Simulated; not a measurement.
Given:

End structure of OH on the 1x1 (111) surface of fcc Pd, one in a 2x2 cell, started at the site 'hollow Pd-Pd-Pd over Pd at depth 2.3 Å':

```yaml
crystal:
  lattice:
    - [5.57722, 0.00000, 0.00000]
    - [-2.78861, 4.83001, 0.00000]
    - [0.00000, 0.00000, 26.00000]
  atoms:
    - { symbol: Pd, position: [0.16667, 0.33333, 0.36893] }
    - { symbol: Pd, position: [0.16667, 0.83333, 0.36893] }
    - { symbol: Pd, position: [0.66667, 0.33333, 0.36893] }
    - { symbol: Pd, position: [0.66667, 0.83333, 0.36893] }
    - { symbol: Pd, position: [0.33333, 0.16667, 0.45653] }
    - { symbol: Pd, position: [0.33333, 0.66667, 0.45653] }
    - { symbol: Pd, position: [0.83333, 0.16667, 0.45653] }
    - { symbol: Pd, position: [0.83333, 0.66667, 0.45653] }
    - { symbol: Pd, position: [0.99662, 0.99833, 0.54314] }
    - { symbol: Pd, position: [0.00376, 0.50189, 0.54626] }
    - { symbol: Pd, position: [0.49560, 0.99840, 0.54270] }
    - { symbol: Pd, position: [0.49561, 0.49724, 0.54270] }
    - { symbol: Pd, position: [0.14348, 0.32428, 0.63349] }
    - { symbol: Pd, position: [0.14345, 0.81926, 0.63349] }
    - { symbol: Pd, position: [0.65191, 0.32599, 0.62889] }
    - { symbol: Pd, position: [0.64230, 0.82119, 0.62917] }
    - { symbol: O, position: [0.15567, 0.07783, 0.69470] }
    - { symbol: H, position: [0.33964, 0.16964, 0.71041] }
```

Set-up: 18 atoms, 6.8 Å thick at the start under the adsorbate (thin: gaps and levels are the slab's own); mesh 6x6x1; 0.1 eV smearing; dipole correction on; 8 atoms held, the rest relaxed; no symmetry held; no spin, no spin-orbit, no U, no dispersion correction. At the end it is bonded to 2 Pd. In PBE it is, or lies within 0.03 eV of, the lowest of the starts that converged.

A negative adsorption energy means that the adsorbate is more stable on the surface than in its reference.

Question: Predict the work function of the top face from PBE.

Answer: 5.03 eV

Question: Predict the change of the step from the bottom to the top vacuum level, against the clean slab from PBE.

Answer: -0.19 eV

Question: Give the change of the work function at the level PBE.

Answer: -0.20 eV

Question: What adsorption energy against H2O(g) − ½ H2(g) does PBE give?

Answer: 0.66 eV
